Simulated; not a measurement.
Structure of amorphous Ti38Si38 on silicon (001) (periodic cell): Atoms 1 to 72 are the crystal's; the lateral cell is the crystal's, and c was relaxed. No test for moments was run.

```
CELL_PARAMETERS angstrom
     10.94000     0.00000     0.00000
      0.00000    10.94000     0.00000
      0.00000     0.00000    21.99373
ATOMIC_POSITIONS crystal
  Si 0.16581 0.15041 0.01133
  Si 0.46030 0.52324 0.95772
  Si 0.14114 0.61525 0.00810
  Si 0.38762 0.88571 0.00664
  Si 0.71410 0.22930 0.96794
  Si 0.88826 0.35216 0.99590
  Si 0.63642 0.63806 0.00273
  Si 0.89282 0.85366 0.00830
  Si 0.99778 0.22996 0.07343
  Si 0.25270 0.99295 0.07419
  Si 0.00726 0.72390 0.07619
  Si 0.26937 0.44890 0.05315
  Si 0.49515 0.20823 0.05342
  Si 0.70811 0.97029 0.05196
  Si 0.48868 0.72881 0.06529
  Si 0.73668 0.47398 0.05756
  Si 0.13730 0.35161 0.12727
  Si 0.39245 0.10365 0.13211
  Si 0.12883 0.85653 0.13198
  Si 0.37109 0.58809 0.12144
  Si 0.61510 0.33527 0.11765
  Si 0.85891 0.08030 0.11991
  Si 0.62598 0.84014 0.12784
  Si 0.87373 0.58531 0.12444
  Si 0.98479 0.96674 0.18826
  Si 0.25501 0.22035 0.19034
  Si 0.00378 0.46817 0.18822
  Si 0.25292 0.71782 0.18510
  Si 0.50757 0.96574 0.19069
  Si 0.74507 0.21614 0.18125
  Si 0.50206 0.46540 0.18416
  Si 0.75135 0.71120 0.18759
  Si 0.12122 0.09043 0.24487
  Si 0.37775 0.34969 0.25173
  Si 0.12702 0.60159 0.24879
  Si 0.38077 0.83667 0.24797
  Si 0.63155 0.09160 0.25083
  Si 0.87082 0.33701 0.24483
  Si 0.63457 0.57777 0.24979
  Si 0.87289 0.83305 0.25322
  Si 0.00382 0.22219 0.30509
  Si 0.24414 0.95963 0.30523
  Si 0.99500 0.70400 0.31603
  Si 0.25147 0.47965 0.31245
  Si 0.50059 0.21549 0.31036
  Si 0.75314 0.96373 0.31483
  Si 0.50828 0.70671 0.30670
  Si 0.76102 0.45583 0.31803
  Si 0.08562 0.38686 0.36310
  Si 0.34978 0.10629 0.36435
  Si 0.13137 0.82927 0.37077
  Si 0.39189 0.59152 0.37719
  Si 0.63196 0.32232 0.37795
  Si 0.89773 0.08566 0.36823
  Si 0.61864 0.83384 0.37182
  Si 0.92034 0.54207 0.38414
  Si 0.01153 0.95712 0.43148
  Si 0.22378 0.26118 0.41757
  Si 0.87023 0.37462 0.48735
  Si 0.16543 0.66744 0.44474
  Si 0.44216 0.93577 0.41382
  Si 0.78999 0.20473 0.43652
  Si 0.50334 0.45219 0.44178
  Si 0.68212 0.70351 0.45553
  Si 0.21412 0.13086 0.49865
  Si 0.35703 0.32478 0.49514
  Si 0.04132 0.75520 0.52549
  Si 0.36961 0.74384 0.45747
  Si 0.51734 0.98985 0.50591
  Si 0.90503 0.43148 0.59647
  Si 0.67390 0.48208 0.50179
  Si 0.85180 0.84033 0.47238
  Ti 0.87251 0.60516 0.50594
  Ti 0.76609 0.42922 0.80302
  Ti 0.40183 0.14876 0.57525
  Ti 0.60706 0.24265 0.86785
  Ti 0.54803 0.68815 0.65144
  Ti 0.79270 0.11286 0.78200
  Ti 0.14149 0.65478 0.71736
  Ti 0.52029 0.46673 0.72607
  Ti 0.59451 0.68790 0.80485
  Ti 0.84061 0.19233 0.56571
  Ti 0.12925 0.85764 0.00028
  Ti 0.74757 0.86329 0.70740
  Ti 0.09001 0.09669 0.80684
  Ti 0.77168 0.33764 0.67827
  Ti 0.55373 0.04411 0.96397
  Ti 0.70437 0.83603 0.94115
  Ti 0.36132 0.27606 0.79441
  Ti 0.89360 0.61906 0.98785
  Ti 0.91537 0.68636 0.78312
  Ti 0.60602 0.94992 0.60692
  Ti 0.27154 0.91534 0.89819
  Ti 0.34676 0.81650 0.78725
  Ti 0.69319 0.46029 0.92918
  Ti 0.14069 0.85873 0.61439
  Ti 0.36009 0.30544 0.96478
  Ti 0.59081 0.21928 0.49574
  Ti 0.20525 0.90290 0.49264
  Ti 0.32301 0.06748 0.69166
  Ti 0.10003 0.42797 0.80734
  Ti 0.00674 0.08233 0.68058
  Ti 0.94361 0.88831 0.89100
  Ti 0.89834 0.08750 0.99693
  Ti 0.10094 0.41080 0.96006
  Ti 0.12109 0.64509 0.88949
  Ti 0.91414 0.24670 0.88357
  Ti 0.49989 0.41882 0.58160
  Ti 0.88705 0.92417 0.58532
  Ti 0.54118 0.00537 0.81977
  Si 0.76860 0.08395 0.66606
  Si 0.93794 0.92968 0.77245
  Si 0.62200 0.20966 0.60764
  Si 0.73806 0.01486 0.50569
  Si 0.16158 0.25000 0.72504
  Si 0.94642 0.49012 0.71574
  Si 0.72894 0.59515 0.71913
  Si 0.18196 0.21866 0.61663
  Si 0.31157 0.04356 0.80483
  Si 0.18718 0.25489 0.88389
  Si 0.74767 0.86936 0.82368
  Si 0.39873 0.13351 0.89245
  Si 0.60785 0.24700 0.75357
  Si 0.11393 0.81835 0.81722
  Si 0.32793 0.77206 0.67191
  Si 0.23609 0.42246 0.57564
  Si 0.05310 0.07391 0.56121
  Si 0.78965 0.66121 0.87752
  Si 0.35445 0.55710 0.64615
  Si 0.08153 0.58749 0.59902
  Si 0.35091 0.58615 0.80352
  Si 0.08331 0.05991 0.92343
  Si 0.92975 0.49317 0.88517
  Si 0.35842 0.91577 0.58933
  Si 0.15994 0.91463 0.72388
  Si 0.27728 0.46614 0.88894
  Si 0.49176 0.81948 0.89415
  Si 0.75090 0.05832 0.89552
  Si 0.31878 0.70192 0.94715
  Si 0.70211 0.52742 0.60741
  Si 0.74621 0.74768 0.59860
  Si 0.27222 0.44989 0.72725
  Si 0.52717 0.45846 0.84709
  Si 0.44200 0.27159 0.67580
  Si 0.51088 0.88804 0.71410
  Si 0.96151 0.79527 0.67828
  Si 0.94567 0.27731 0.76339
  Si 0.53436 0.75014 0.53317
```

Computed with PBE, scalar-relativistic without spin-orbit coupling (plane waves to 420 eV, PAW).

The film was packed at random, melted and quenched on the CHGNet potential while the crystal's atoms were held, annealed with the faces free, and all was then relaxed with DFT. The hot cell started wider than the set density and was brought back towards it in steps. It is the lowest in DFT energy of 8 quenches. It is a model cell: composition and starting density were chosen by hand. No dispersion term was used.

Neighbours within Si-Si 2.74 Å, Si-Ti 3.30 Å, Ti-Ti 3.96 Å count as bonded.

**Question.** Which bonds join crystal and film, and how many per nm² of interface (two interfaces a cell)?

**Answer.** Si-Ti: 81 (33.8 per nm²), Si-Si: 21 (8.8 per nm²).

**Question.** Give the coordination and bond lengths of the film's atoms.

**Answer.** 
```yaml
Mean coordination of Si: 7.92 (1 with 5, 3 with 6, 10 with 7, 12 with 8, 8 with 9, 4 with 10)
Mean coordination of Ti: 13.97 (3 with 11, 6 with 12, 8 with 13, 5 with 14, 6 with 15, 8 with 16, 2 with 17)
Mean Ti-Ti bond: 3.317 Å (spread 0.302 Å, 122 counted)
Mean Si-Ti bond: 2.709 Å (spread 0.160 Å)
Mean Si-Si bond: 2.518 Å (spread 0.103 Å)
Bond angle at Si: mean 98.3°, spread 31.5°
Bond angle at Ti: mean 95.1°, spread 34.8°
```
